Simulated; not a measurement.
Input:

```
CELL_PARAMETERS angstrom
      0.11002     3.24920     3.21856
      3.24920     0.11002     3.21856
      3.35922     3.35922     0.00000
ATOMIC_POSITIONS crystal
  Te 0.00000 0.00000 0.00000
  Pb 0.50000 0.50000 0.50000
```

Method: PBEsol with spin-orbit coupling, rigid bands (plane waves, PAW). Condition of this run: uniaxial stress along [110] of -2 GPa (compression positive) (the target of the relaxation). Cell: cell and atoms relaxed with PBEsol, then loaded as said.

Is this a good metal at this level?

No. No gap is resolved, and few carriers conduct, as in a semimetal or a zero-gap semiconductor. The level and the load may both play a part: unloaded PbTe is in reality a narrow-gap semiconductor, semilocal functionals with spin-orbit coupling tend to close or invert its small gap, and stress along [110] splits the band edges at the L points, which can make the bands overlap. This run alone doesn't separate the two. N(E_F) = 0.058 states/eV a cell at 300 K and the Drude plasma energy along the Cartesian x and y axes is 0.75 eV, several times under that of a simple or noble metal.
